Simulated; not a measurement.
The reference is WSe2 in the rutile structure (space group P4_2/mnm, No. 136; a = 6.151 Å, c = 3.311 Å; a hypothetical phase, not in the database extracts checked).

Perturbation: I takes the place of Se on all its sites, then cell and atoms are relaxed.

Levels (PAW): PBEsol (420 eV, no SOC); r2SCAN (500 eV, no spin-orbit coupling).

The geometry is relaxed with PBEsol.

- PBEsol pressure = 0.0 GPa

With r2SCAN at the same geometry, the pressure goes from zero to 3.2 GPa.

Single points use the geometry relaxed with PBEsol. Their cutoffs differ, which shifts pressures a little. Stability against distortions was not tested. As relaxed here, WI2 is a hypothetical phase, not in the database extracts checked. The final runs are not spin-polarised. Relaxed WI2 keeps the space group P4_2/mnm and six I around each W, but its cell has another shape (a = 6.202 Å, c = 4.265 Å). WI2 has no gap in the r2SCAN run. Runs without spin polarisation can't show whether it is magnetic.
